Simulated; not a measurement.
Band-edge transport in semiconductors and insulators: TiO₂ (I4_1/amd) under several functionals (unnamed code without spin-orbit coupling). The PBE cell:

TiO$_{2}$ is modelled in the tetragonal space group I4₁/amd, origin choice 1 (No. 141), the anatase structure, Pearson symbol tI12. Cell: a = b = 3.7988 Å, c = 9.7007 Å, α = β = γ = 90.00°. Ti on 4a sees 6 O at 1.946–2.003 Å. O on 8e has 3 Ti at 1.946–2.003 Å. (Neighbours: up to the widest gap in distance over summed covalent radii, below 1.35, at either atom; cation-cation and far metal-metal contacts left out.)
(The calculation used a cell of 6 atoms; values per cell refer to that cell.)

```
Functional  cell relaxed with  volume (Å³/atom)  band gap  electron conductivity mass  hole conductivity mass  Seebeck coefficient, n-type 1e19 cm⁻³
----------  -----------------  ----------------  --------  --------------------------  ----------------------  -------------------------------------
PBE                       PBE             11.67   2.12 eV                     0.65 mₑ                 1.78 mₑ                              -288 μV/K
PBEsol                 PBEsol             11.31   2.11 eV                     0.60 mₑ                 1.66 mₑ                              -279 μV/K
r2SCAN                 PBEsol             11.31       [?]                         [?]                     [?]                                    [?]
```

Task: Given the cheaper levels, estimate the r2SCAN row.

Result: 
- r2SCAN, band gap: 2.54 eV
- r2SCAN, electron conductivity mass: 0.65 mₑ
- r2SCAN, hole conductivity mass: 1.73 mₑ
- r2SCAN, Seebeck coefficient, n-type 1e19 cm⁻³: -288 μV/K

For the band gap, PBE gives 2.12 eV and r2SCAN 2.54 eV: PBE lies 16 % below.

Masses are for dilute carriers at 300 K, harmonic means over directions unless an axis is named. Seebeck coefficients are for the stated density at 300 K, with one relaxation time for all states and whether or not that doping can be reached. Spin-orbit coupling is left out.

TiO2 (I4_1/amd) is not the form stable at room temperature and pressure; it is a metastable, high-pressure, high- or low-temperature or hypothetical form.
